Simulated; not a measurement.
# SnSe: response to strain

Start from SnSe in the GeS type structure (space group Pnma, No. 62; layered, stacked along the Cartesian x axis).

```yaml
crystal:
  lattice:
    - [11.53436, 0.00000, 0.00000]
    - [0.00000, 4.12083, 0.00000]
    - [0.00000, 0.00000, 4.57837]
  atoms:
    - { symbol: Sn, position: [0.11797, 0.25000, 0.11652] }
    - { symbol: Sn, position: [0.38203, 0.75000, 0.61652] }
    - { symbol: Sn, position: [0.88203, 0.75000, 0.88348] }
    - { symbol: Sn, position: [0.61797, 0.25000, 0.38348] }
    - { symbol: Se, position: [0.85352, 0.25000, 0.48537] }
    - { symbol: Se, position: [0.64648, 0.75000, 0.98537] }
    - { symbol: Se, position: [0.14648, 0.75000, 0.51463] }
    - { symbol: Se, position: [0.35352, 0.25000, 0.01463] }
```

Cartesian axes are those of the cell as printed.

Strains are applied to the cell and any free atomic positions relax; under biaxial strain the out-of-plane vector relaxes too.

Method: r2SCAN+rVV10, spin-orbit coupling left out, earlier PAW set.

Notes on the quantities. pressure: mean of the normal stresses, compression positive.

```csv
variant,pressure,band gap,gap character
base,0.00 GPa,0.89 eV,"indirect, k = (0, 0, 0.429) in the run's primitive reciprocal basis → Y–Γ (33 % along)"
"biaxial strain −0.25 %, plane normal [001], relaxed out of plane",0.08 GPa,0.87 eV,"indirect, Γ–Z (60 % along) → Y–Γ (33 % along)"
"biaxial strain +1.05 %, plane normal [001], relaxed out of plane",-0.30 GPa,0.94 eV,"indirect, k = (0, 0, 0.429) in the run's primitive reciprocal basis → Y–Γ (33 % along)"
"biaxial strain +4.24 %, plane normal [001], relaxed out of plane",___,0.88 eV,"indirect, Y–Γ (33 % along) → Γ"
isotropic strain −5.52 %,8.9 GPa,___,___
isotropic strain −0.92 %,0.96 GPa,___,"indirect, k = (0, 0, 0.429) in the run's primitive reciprocal basis → Y–Γ (33 % along)"
uniaxial strain ε_zz = −5.07 %,1.69 GPa,0.48 eV,"indirect, k = (0, 0, 0.429) in the run's primitive reciprocal basis → Γ"
```

Question: Some entries are withheld; estimate them.

Answer: 
- biaxial strain +4.24 %, plane normal [001], relaxed out of plane, pressure: -1.08 GPa
- isotropic strain −5.52 %, band gap: zero
- isotropic strain −5.52 %, gap character: none, as there is no gap
- isotropic strain −0.92 %, band gap: 0.74 eV

A case with no gap was solved on a k-mesh chosen for an insulator, which is coarse for it. Stability against distortions was not tested. The final runs are not spin-polarised. The zero or small gap of SnSe under isotropic strain −5.52 % can change with the level of theory.
